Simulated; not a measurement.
CsPbBr3, response to strain

Take CsPbBr3 in the cubic perovskite structure (space group Pm-3m, No. 221; a = 6.0028 Å) as the base. Axes: x, y, z lie along the cube axes.

Strains are applied to the cell and any free atomic positions relax; under biaxial strain the out-of-plane vector relaxes too.

Method: PBE, PAW, 420 eV (no spin-orbit coupling).

Notes on the quantities. energy relative to the base: free energy F.

```tsv
biaxial strain, plane normal [111], relaxed out of plane (%)	energy relative to the base (meV/atom)
-2.5	3.4
-2	2.2
-1.5	?
-1	0.5
-0.5	0.1
0	0.0
```

Task: Fit ΔE = Aε² + Bε³ (ε in %) to the rows shown and predict the withheld row.

Result: Least squares on the printed values gives A = 0.524 and B = -0.0089 meV/atom (largest residual 0.0 meV/atom); this predicts 1.2 meV/atom, and the run gives 1.2 meV/atom, in agreement.

Whether these cells are dynamically stable was not tested. Many cubic perovskites are stable only at high temperature; tilts and polar distortions were not tested. This is not the structure that CsPbBr3 has at room temperature and ambient pressure.
